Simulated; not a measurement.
For MoGe₂ (I4/mmm, No. 139, 3 atoms in the cell; start mp-10201), PBE (plane waves, PAW) gives:

| Quantity | Value |
|---|---|
| lattice constant a | 3.336 Å |
| lattice parameter c | 8.289 Å |

Question: What does r²SCAN-D4 (plane waves, PAW) give for the same quantities?

Answer: 
- lattice constant a: 3.309 Å (drops by 0.8 %)
- lattice parameter c: 8.170 Å (falls by 1.4 %)

Changes are worked out from the printed values.

Unless a cell is named, each level is at its own relaxed cell (PBE 15.38, r²SCAN-D4 14.91 Å³/atom).

Caveats: the relaxation could not lower the start's symmetry, so the cell can be a saddle point above a distorted one (PBE, r²SCAN-D4). The program's density-functional and Hartree–Fock values are scalar-relativistic unless marked +SOC, with PAW data made under PBE.

A start named mp-… is a Materials Project structure, which need not be a measured phase.
